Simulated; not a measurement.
A bare Au wire along [111], 13 atoms a period, relaxed period 6.482 Å, atoms relaxed at each strain.

```csv
strain,energy (meV a period),axial force (nN)
-0.015,+14.8,-0.44
+0.015,+13.7,+0.48
```

These are PBE (plane waves to 420 eV, PAW) values and carry that method's errors. Mesh 1×1×10. No spin polarisation. Periodic along z alone, with about 11 Å of vacuum beside it. An idealised model, cut from the bulk lattice. Symmetry and one short period hold its shape; lower forms weren't sought. Values not marked SOC lack spin–orbit coupling. Buckling under compression is shut out by symmetry and the short period. Energies are free energies at a Fermi–Dirac width of 0.05 eV, from the unstrained cell.

Largest distance between nuclei across the axis 5.7 Å.

Problem. Work out the axial stiffness dF/dε in two ways, and what it means for a modulus.

Solution. From the forces: (+0.48 − (-0.44))/0.030 = 30.7 nN. From the energies: (E₊ + E₋)/(ε² c) = 0.0285 eV/(0.015² × 6.482 Å) = 19.54 eV/Å = 31.3 nN. The two agree to within 2 %. A modulus needs an area, which is a convention at this size: a disc as wide as the nuclei (5.7 Å) gives 120 GPa, one 2.5 Å wider 58 GPa.
